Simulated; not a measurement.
# Au2Pb (Fd-3m, No. 227, 6 atoms in the cell; start mp-19871)

Level of theory: PBEsol (PAW).

Settings: plane-wave cutoff 520 eV, 8×8×8 k mesh, Fermi–Dirac smearing 0.01 eV, scalar-relativistic PAW data made under PBE.

Cell (relaxed at this level):

```yaml
crystal:
  lattice:
    - [0.00000, 3.97908, 3.97908]
    - [3.97908, 0.00000, 3.97908]
    - [3.97908, 3.97908, 0.00000]
  atoms:
    - { symbol: Pb, position: [0.25000, 0.25000, 0.25000] }
    - { symbol: Pb, position: [0.00000, 0.00000, 0.00000] }
    - { symbol: Au, position: [0.62500, 0.62500, 0.12500] }
    - { symbol: Au, position: [0.62500, 0.12500, 0.62500] }
    - { symbol: Au, position: [0.62500, 0.62500, 0.62500] }
    - { symbol: Au, position: [0.12500, 0.62500, 0.62500] }
```

```
Item                                  Result
---------------  ---------------------------
band gap         0.07 eV (on the SCF k mesh)
direct gap at Γ                      1.37 eV
bulk modulus B0                      105 GPa
```

Note: the relaxation could not lower the start's symmetry, so the cell can be a saddle point above a distorted one; the bulk modulus is −V dP/dV from two relaxed cells at ±2 % in volume.

The 0.07 eV is only the separation of filled and empty levels at the points of the 8×8×8 mesh; bands can cross between these points. Cubic Au2Pb is known as a Dirac semimetal, so this value does not show a semiconductor. Spin–orbit coupling is not included.

Static lattice: no zero-point or thermal effects.

A start named mp-… is a Materials Project structure, which need not be a measured phase.
